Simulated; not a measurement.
# A computed series for Mg2Ge: thickness series

The reference is Mg2Ge in the anti-fluorite structure (space group Fm-3m, No. 225).

```xyz
3
Lattice="0.0000 3.2106 3.2106 3.2106 0.0000 3.2106 3.2106 3.2106 0.0000" Properties=species:S:1:pos:R:3 pbc="T T T"
Ge     0.0000     0.0000     0.0000
Mg     1.6053     1.6053     1.6053
Mg     4.8159     4.8159     4.8159
```

Cartesian axes are those of the cell as printed.

Free-standing slabs (3 atom(s) a layer) normal to [111] with 15 Å of vacuum; in-plane cell held at bulk.

Level of theory: PBE, PAW, 420 eV (no spin-orbit coupling).

Notes on the quantities. excess energy per area of both faces: slab less bulk energy over the cell's area: twice a surface energy.

```csv
case,band gap,excess energy per area of both faces,gap character,shortest interatomic distance,smallest direct gap
base,0.17 eV,–,–,2.780 Å,0.95 eV
1 layer,(withheld),–,(withheld),(withheld),–
2 layers,0.69 eV,1.13 J/m²,"indirect, Γ → M",2.698 Å,0.73 eV
3 layers,0.53 eV,1.12 J/m²,"indirect, Γ → M",2.702 Å,0.71 eV
4 layers,0.43 eV,1.12 J/m²,"indirect, Γ → M",2.703 Å,0.73 eV
5 layers,0.37 eV,1.12 J/m²,"indirect, Γ → M",2.703 Å,0.75 eV
6 layers,0.33 eV,1.12 J/m²,"indirect, Γ → M",2.703 Å,0.76 eV
```

Q: What belongs in the blanks?

A: 
- 1 layer, band gap: 0.61 eV
- 1 layer, gap character: direct at Γ
- 1 layer, shortest interatomic distance: 2.737 Å

Slab and bulk use different k-meshes, which limits the precision of the excess energy. Stability against distortions was not tested. A zero or small gap of Mg2Ge can be the functional's error rather than a property of the material. k-point labels follow each cell's own Brillouin zone.
